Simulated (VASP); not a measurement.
**Li2S: stress against strain**

Li2S (antifluorite, Fm-3m, 15.066 Å³/atom and stress up to 0.02 GPa in the relaxed cell, cube axes along x, y and z) under a strain ε along a cube axis (axis z), the other axes held. PBEsol in VASP (plane waves, PAW), 600 eV, 10×10×10 Γ-centred mesh, Gaussian smearing 0.05 eV; ions are relaxed, or left where forces stay under 0.02 eV/Å, within the symmetry of each cell. Stress is positive for a compressed cell.

Here s stands for strain and y for stress zz.

```
strain (%)  stress zz (GPa)
----------  ---------------
-3.00                     ?
-1.50                  1.30
-1.00                  0.85
-0.50                  0.41
0.00                  -0.02
0.50                  -0.45
1.00                  -0.87
1.50                  -1.28
```

Taking a straight line for y over the 7 complete rows: Means: s 0, y -0.009. About the means, the sum of products is -6.0200 and the sum of squares of s is 7.0000; the slope is their ratio. Least squares gives y = -0.009 - 0.8600·s. Residuals (row less fit): 0.019, -0.001, -0.011, -0.011, -0.011, -0.001, 0.019; standard error 0.015 (degrees of freedom: 5). The slope gives the elastic constant C11 = 86.0 ± 0.6 GPa (± standard error of the fit, which holds the terms cut off).

### Question
What does the fit predict for y at s = -3.00, and how far is the calculated value from it?

### Answer
y = -0.009 - 0.8600 × (-3.0) = 2.571 GPa. The calculation gives 2.68 GPa, 0.109 GPa above the prediction (2.8 % of the range of y in the table). The row lies outside the fitted rows, so this is an extrapolation. From the scatter of the fitted rows alone, a prediction at this place has a standard error of 0.023 GPa, so the miss is 4.7 times that.

A polynomial of degree 2 through the 12 other runs of the series gives 2.67 there, so most of the miss is curvature that the fit leaves out. Rows are the converged runs of the series near zero and its far end, less any whose ions stayed unrelaxed beside relaxed ones; series whose fitted rows scatter by over a few per cent of the range, as at a crossing or softening among them, aren't shown in this form. Most that stay on the fit to the last digits aren't either.
